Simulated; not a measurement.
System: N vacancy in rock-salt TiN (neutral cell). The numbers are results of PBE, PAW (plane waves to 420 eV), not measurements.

Cell of 64 host sites held at the relaxed PBE lattice; a 2×2×2 k-point mesh shifted by half a step; Fermi-Dirac width 0.10 eV, spin-restricted; finite-size errors left in. Static, classical nuclei. Forms of the defect that were not tried may lie lower.

Barriers: single points on a 4×4×4 k-point mesh shifted by half a step at the bands' geometries.

The only route run: one N atom jumps into the vacancy from a nearby N site; the atom moves 2.98 Å along (0.00, 0.50, 0.50) of the unit cell; the moving atom starts with neighbours 2 Ti at 2.09, 2 Ti at 2.12, 2 Ti at 2.13 Å and ends with 2 Ti at 2.09, 2 Ti at 2.12, 2 Ti at 2.13 Å. Its barrier is 3.47 eV. The saddle point's order was not checked, and it lies on a symmetry element of the cell, where a band can be held. The defect has 12 equivalent sites to jump to, 3.00 Å away. Attempt frequency: take 10 THz as a typical guess.

Question: Estimate the defect's diffusion coefficient at 1200 K, how far it wanders in 1 h, and how much an error of 0.1 eV in the barrier would matter.

Answer: kT = 0.1034 eV, so each jump happens at Γ = ν exp(−E/kT) = 1.0e13 × exp(−33.56) ≈ 2.7e-02 s⁻¹. For uncorrelated jumps in a cubic host D = z λ² Γ / 6 = 12 × (3.00e-8 cm)² × 2.7e-02 / 6 ≈ 4.9e-17 cm²/s. The root-mean-square distance is √(6Dt) ≈ 10 nm. An error of 0.1 eV changes D by a factor exp(0.1/kT) ≈ 2.6, and the distance by its square root. This is the isolated defect's own diffusivity; trapping, its concentration and zero-point motion are left out.
